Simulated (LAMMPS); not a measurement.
LAMMPS input (classical MD, pair style edip, file Si.edip):

```
units metal
atom_style atomic
atom_modify map array
boundary p p p
read_data cell.data
pair_style edip
pair_coeff * * Si.edip Si
mass 1 28.0850
neighbor 1.5 bin
neigh_modify every 1 delay 0 check yes one 6000 page 200000
timestep 0.001
compute xu all property/atom xu yu zu
thermo_style custom step temp pe etotal enthalpy press vol lx ly lz
thermo_modify norm no flush no
thermo 1000
fix br all box/relax aniso 0 vmax 0.001
min_style cg
minimize 0 0.001 500 2500
unfix br
velocity all create 3200 4942948 dist gaussian mom yes
fix md0 all npt temp 1600 1600 0.1 aniso 0 0 1.0 drag 1.0
run 5000
unfix md0
fix md0 all npt temp 1600 1600 0.1 aniso 0 0 1.0
run 8000
unfix md0
change_box all x final 0 27.18170 y final 0 27.18056 z final 0 114.14529 remap units box
region top block INF INF INF INF 39.951 INF units box
group top region top
change_box all z final 0 119.33890 units box  # and the atoms of group top spread over the longer part
set group all image 0 0 0
fix md0 top nvt temp 2867.9 2867.9 0.1
run 6000
unfix md0
fix md0 top nvt temp 2867.9 2193.1 0.1
run 5000
unfix md0
velocity all create 1600 4942948 dist gaussian mom yes
fix md0 all npt temp 1600 1600 0.1 z 0 0 1.0 drag 1.0
run 5000
unfix md0
fix md0 all npt temp 1600 1600 0.1 z 0 0 1.0
run 15000
unfix md0
fix md0 all npt temp 1600 1600 0.1 z 0 0 1.0
run 15000
unfix md0
fix md0 all npt temp 1600 1600 0.1 z 0 0 1.0
run 15000
unfix md0
fix md0 all npt temp 1600 1600 0.1 z 0 0 1.0
run 15000
unfix md0
fix md0 all npt temp 1600 1600 0.1 z 0 0 1.0
run 15000
unfix md0
fix md0 all npt temp 1600 1600 0.1 z 0 0 1.0
run 15000
unfix md0
fix md0 all npt temp 1600 1600 0.1 z 0 0 1.0
run 15000
unfix md0
fix md0 all npt temp 1600 1600 0.1 z 0 0 1.0
run 15000
unfix md0
fix md0 all npt temp 1600 1600 0.1 z 0 0 1.0
run 15000
unfix md0
fix md0 all npt temp 1600 1600 0.1 z 0 0 1.0
run 15000
unfix md0
fix md0 all npt temp 1600 1600 0.1 z 0 0 1.0
run 15000
unfix md0
fix md0 all npt temp 1600 1600 0.1 z 0 0 1.0
run 15000
unfix md0
fix md0 all npt temp 1600 1600 0.1 z 0 0 1.0
run 15000
unfix md0
fix md0 all npt temp 1600 1600 0.1 z 0 0 1.0
run 15000
unfix md0
fix md0 all npt temp 1600 1600 0.1 z 0 0 1.0
run 15000
unfix md0
fix md0 all npt temp 1600 1600 0.1 z 0 0 1.0
run 15000
unfix md0
fix md0 all npt temp 1600 1600 0.1 z 0 0 1.0
run 15000
unfix md0
```

The data file holds Si (diamond structure), a cell 114 Å long along the (001) normal (4200 atoms) with 68 % of it melted and the whole then held at 1600 K and zero normal pressure.

Q: Estimate the interface speed (growth positive), the direction for this model.

A: interface speed (growth positive): -4.9 ± 0.5 m/s; direction: the crystal melts back.
